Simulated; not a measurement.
Consider MoS$_{2}$ in the 2H-MoS2 type structure (space group P6_3/mmc, No. 194; a = 3.1494 Å, c = 12.0903 Å; layered, stacked along the Cartesian z axis).

(Cell as relaxed with PBE-D3(BJ).)

Levels (PAW): PBE-D3(BJ) (420 eV, spin-orbit coupling left out); PBEsol-D3(BJ) (420 eV, no SOC).

Each level relaxes its own structure.

```json
[
 {"base": "volume per atom", "PBE-D3(BJ)": "17.31 Å³", "PBEsol-D3(BJ)": "16.34 Å³"},
 {"base": "lattice parameter a", "PBE-D3(BJ)": "3.149 Å", "PBEsol-D3(BJ)": "3.109 Å"},
 {"base": "band gap", "PBE-D3(BJ)": "0.78 eV", "PBEsol-D3(BJ)": "0.52 eV"}
]
```

Modification: a free-standing slab of 2 layers (6 atoms, 3 a layer) is cut normal to the stacking axis, with 15 Å of vacuum and the in-plane cell relaxed.

| quantity | PBE-D3(BJ) | PBEsol-D3(BJ) |
|---|---|---|
| excess energy per area of both faces (slab less bulk energy over the cell's area: twice a surface energy) | 0.55 J/m² | [?] |
| shift of the gap caused by the change | +0.43 eV | [?] |
| gap character | indirect, Γ → K–Γ (47 % along) | [?] |

Task: What does PBEsol-D3(BJ) give?

Result: 
- excess energy per area of both faces (slab less bulk energy over the cell's area: twice a surface energy), PBEsol-D3(BJ): 0.87 J/m²
- shift of the gap caused by the change, PBEsol-D3(BJ): +0.49 eV
- gap character, PBEsol-D3(BJ): indirect, Γ → K–Γ (44 % along)

PBE-D3(BJ)'s excess energy per area of both faces lies 0.325 J/m² below PBEsol-D3(BJ)'s; PBE-D3(BJ)'s shift of the gap caused by the change lies 0.066 eV below PBEsol-D3(BJ)'s; the two agree on the gap character. Neither level is exact; PBEsol-D3(BJ) is the comparison here, not a measurement.

The excess energy carries the mismatch between the slab's and the bulk's meshes. Whether these cells are dynamically stable was not tested. Labels are those of the standard path for the cell's own space group.
